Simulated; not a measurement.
We look at the formation energy of ScAg (CsCl type, Pm-3m) from the elements. Reaction: Sc (hcp) + Ag (fcc) → ScAg (CsCl type). The sign is products less reactants. The value is per atom of the solid.

ScAg (CsCl type, Pm-3m), 2 atoms in the cell, k-point mesh 14×14×14 on the run's own vectors.
```cif
data_AgSc
_chemical_formula_sum 'Sc1 Ag1'
_space_group_name_H-M_alt 'Pm-3m'
_space_group_IT_number 221
_space_group_name_Hall '-P 4 2 3'
_cell_length_a 3.43899
_cell_length_b 3.43899
_cell_length_c 3.43899
_cell_angle_alpha 90.000
_cell_angle_beta 90.000
_cell_angle_gamma 90.000
loop_
_atom_site_label
_atom_site_type_symbol
_atom_site_symmetry_multiplicity
_atom_site_Wyckoff_symbol
_atom_site_fract_x
_atom_site_fract_y
_atom_site_fract_z
_atom_site_occupancy
Sc1 Sc 1 b 0.50000 0.50000 0.50000 1
Ag1 Ag 1 a 0.00000 0.00000 0.00000 1
```

Sc (hcp, P6₃/mmc), 2 atoms in the cell, k-point mesh 24×24×12 on the run's own vectors. Conventional cell: a = 3.318 Å, b = 3.318 Å, c = 5.185 Å, α = 90.00°, β = 90.00°, γ = 120.00°.

Ag (fcc, Fm-3m), 1 atom in the cell, k-point mesh 26×26×26 on the run's own vectors. Conventional cell: a = b = c = 4.148 Å, α = β = γ = 90.00°.

All numbers come from an electronic-structure code, plane waves with PAW, the program's default PAW set, cutoff 420 eV. The structures are at rest with PBE. Neutral cells; Fermi-Dirac smearing of at most 0.10 eV in the solids, energies taken to zero width. A dispersion term (D3(BJ), or D4 for r2SCAN) was computed beside these levels and is taken off wherever the name lacks it. Nuclei at rest; no vibrational terms.

Problem. What is the computed value (PBE)?

Solution. -0.29 eV/atom, for Sc (hcp) + Ag (fcc) → ScAg (CsCl type).
